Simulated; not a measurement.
# Planar faults of Pt

In-plane lattice held at the perfect crystal's; energies per fault against the perfect crystal. Materials are held in the type named, stable or not.

Computed with PBE (plane waves to 420 eV, PAW). Spin–orbit coupling is left out.

```json
[
 {"fault": "extrinsic fault in 3C", "layers in the cell": "10", "energy (mJ/m²)": "295", "excess height (Å)": "+0.07"},
 {"fault": "E fault in 2H", "layers in the cell": "11", "energy (mJ/m²)": "___", "excess height (Å)": "___"},
 {"fault": "I1 fault in 2H", "layers in the cell": "12", "energy (mJ/m²)": "-130", "excess height (Å)": "-0.05"},
 {"fault": "I2 fault in 2H", "layers in the cell": "14", "energy (mJ/m²)": "-265", "excess height (Å)": "-0.10"},
 {"fault": "intrinsic fault in 3C", "layers in the cell": "8", "energy (mJ/m²)": "295", "excess height (Å)": "+0.07"},
 {"fault": "twin boundary in 3C", "layers in the cell": "12", "energy (mJ/m²)": "145", "excess height (Å)": "+0.04"}
]
```

### Question
Complete the blanks.

### Answer

- E fault in 2H, energy (mJ/m²): -400
- E fault in 2H, excess height (Å): -0.15
